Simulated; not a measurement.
MgO under load (space group I4/mmm), the program with PBEsol, rigid bands. Condition of this run: uniaxial stress zz = 3 GPa (compression positive) (the target of the relaxation). Band gap 4.67 eV, N_c = 5.33e18 cm⁻³ and N_v = 2.13e20 cm⁻³ at 300 K, conductivity masses along y (a = (0.00, 2.11, 2.08) Å; b = (2.11, 0.00, 2.08) Å; c = (2.11, 2.11, 0.00) Å) of 0.350 mₑ (electrons) and 2.28 mₑ (holes). Take k_BT = 0.02585 eV.

Q: Find the intrinsic carrier density and the intrinsic Fermi level.

A: n_i = √(N_c N_v) exp(−E_g/2k_BT) = 3.37e19 × exp(−90.32) = 2.0e-20 cm⁻³. The level lies (k_BT/2) ln(N_v/N_c) = 48 meV from mid-gap (positive towards the conduction band). Each 0.1 eV added to the gap lowers n_i by a factor of 6.9.

Q: A film of it is 5 nm thick, with its normal along the direction named. Estimate the confinement energies in an infinite well.

A: ħ²π²/(2m t²) = 0.376 eV·nm²/(m/mₑ × t²) gives 43.0 meV for electrons and 6.60 meV for holes, so the gap would widen to about 4.72 eV. Finite barriers and nonparabolic bands lower this, and with several valleys or bands the heaviest mass along the normal sets the lowest level, not this average.

Q: What thermal injection velocity √(2k_BT/πm) limits a ballistic channel along the direction named?

A: 9.09e6 cm/s for electrons and 3.56e6 cm/s for holes, a ratio of √(m_h/m_e) = 2.55, for dilute carriers.

Rigid bands with the computed gap; masses take one relaxation time for all states. Spin-orbit coupling is left out.
